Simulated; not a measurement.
Surface energy of the (210) surface of rock-salt PbTe in its 1x1 cell (cut with top plane Pb + Te, bottom plane Pb + Te), outermost plane spacing 1.47 Å in the ideal cut, worked from total energies, which count from the potentials' own zero.

Method: PBE (plane waves to 420 eV, PAW).

Model: 18-atom slab, Pb9Te9, 11.8 Å thick at the start, 5x4x1 mesh, Fermi-Dirac 0.025 eV, dipole correction, all atoms relaxed; held to the part of the start's symmetry that mesh and held atoms allow; no spin, no spin-orbit, no U.

```
quantity                                                value
--------------------------------------------  ---------------
slab, Pb9Te9                                  -169983.3517 eV
bulk cell, PbTe, on the slab's in-plane mesh   -18887.1947 eV
area of one face                                    48.278 Å²
```

**Question.** What surface energy follows, as the mean over the slab's two faces?

**Answer.** the slab holds N = 9 bulk cells, so E(slab) − N·E(bulk) = 1.400 eV. Divided by 2A = 96.56 Å² this is 14.5 meV/Å², and with 1 eV/Å² = 16.02 J/m², γ = 0.23 J/m².
